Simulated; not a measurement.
Step 2 of the relaxation of B on the P site in phosphorene, charge 0: positions (Å) and forces (eV/Å). The numbers are results of PBE, PAW (plane waves to 420 eV), not measurements. 2×2×1 shifted k-points, no spin polarisation. The relaxation began from host sites, with small random moves.

```
48
Lattice="13.2096 0.0000 0.0000 0.0000 13.8903 0.0000 0.0000 0.0000 20.0000" Properties=species:S:1:pos:R:3:forces:R:3 pbc="T T T"
B      0.0229     0.5596    10.9346   -0.2370    1.7452   -2.6210
P      1.6288     1.8341    11.0954   -0.7026   -0.7544    0.6191
P      1.6340     2.6871     8.9951    0.0154    0.2001   -0.1981
P      0.0102     4.2105     8.9581    0.1833   -0.0433   -0.0141
P      0.0027     5.0497    11.0557   -0.0095   -0.0365    0.0245
P      1.6505     6.5359    11.0582    0.0483    0.0020   -0.0153
P      1.6545     7.3632     8.9548   -0.0280    0.0356    0.0090
P     -0.0021     8.8563     8.9443    0.0278   -0.0495    0.0106
P      0.0032     9.6806    11.0526    0.2707    0.0109    0.0287
P      1.6700    11.1917    11.0207   -0.1969   -0.1980    0.3467
P      1.6934    11.9862     8.9549   -0.3284    0.1460   -0.4277
P      0.0114    13.4619     9.0889    0.1423    0.2615    1.9793
P      3.3370     0.4342    11.0772   -0.1775   -0.2715   -0.2553
P      4.9585     1.9125    11.0549    0.1446    0.0843    0.0353
P      4.9580     2.7297     8.9529    0.0556   -0.0214   -0.0362
P      3.2976     4.2028     8.9518   -0.1829   -0.1058    0.1180
P      3.3001     5.0417    11.0528    0.0658    0.0598    0.0180
P      4.9603     6.5322    11.0554   -0.0635   -0.0261   -0.0027
P      4.9499     7.3613     8.9494    0.0337   -0.0548    0.0016
P      3.3060     8.8540     8.9445   -0.0459   -0.0135    0.0334
P      3.2971     9.6755    11.0568    0.0981    0.0063    0.0026
P      4.9516    11.1673    11.0529    0.0562   -0.0348   -0.0283
P      4.9551    11.9798     8.9379    0.1018   -0.0178    0.0206
P      3.3172    13.4739     8.9543    0.1482    0.1952    0.1870
P      6.6057     0.4194    11.0577    0.0092   -0.0036   -0.0578
P      8.2532     1.9089    11.0488   -0.1504    0.1549    0.0279
P      8.2522     2.7317     8.9465    0.0315   -0.0873   -0.0261
P      6.6110     4.2191     8.9463   -0.0729    0.0814   -0.0362
P      6.6102     5.0397    11.0544   -0.0297    0.0019    0.0038
P      8.2606     6.5281    11.0542   -0.0543    0.0596   -0.0166
P      8.2524     7.3538     8.9454    0.0379    0.0112    0.0221
P      6.6028     8.8445     8.9428    0.0240    0.0678    0.0635
P      6.6068     9.6772    11.0582   -0.0394   -0.0493   -0.0591
P      8.2594    11.1587    11.0555   -0.0130    0.0930   -0.0144
P      8.2656    11.9868     8.9458   -0.0085   -0.0364    0.0215
P      6.6110    13.4717     8.9446   -0.0300    0.0021    0.0429
P      9.8933     0.4595    11.0680    0.1763   -0.3149   -0.1334
P     11.5787     1.8866    11.1219    0.9937   -1.0057    0.0802
P     11.6066     2.7212     8.9632   -0.3388   -0.0929    0.2342
P      9.9089     4.2108     8.9450    0.2265   -0.0988    0.0775
P      9.9020     5.0382    11.0528    0.0604   -0.0207   -0.0202
P     11.5551     6.5278    11.0600   -0.0042    0.0118   -0.0438
P     11.5557     7.3658     8.9544    0.0190   -0.0370    0.0544
P      9.9054     8.8483     8.9511   -0.0281    0.0180   -0.0147
P      9.9013     9.6680    11.0625    0.0471   -0.0787    0.0568
P     11.5714    11.1431    11.0770   -0.2097    0.3452   -0.4360
P     11.5532    12.0292     8.9439    0.0422   -0.3977    0.2168
P      9.9061    13.4820     8.9598   -0.1084    0.2539    0.1246
```

The cell's energy here lies 1.02 eV above the relaxed end, reached after 11 steps.
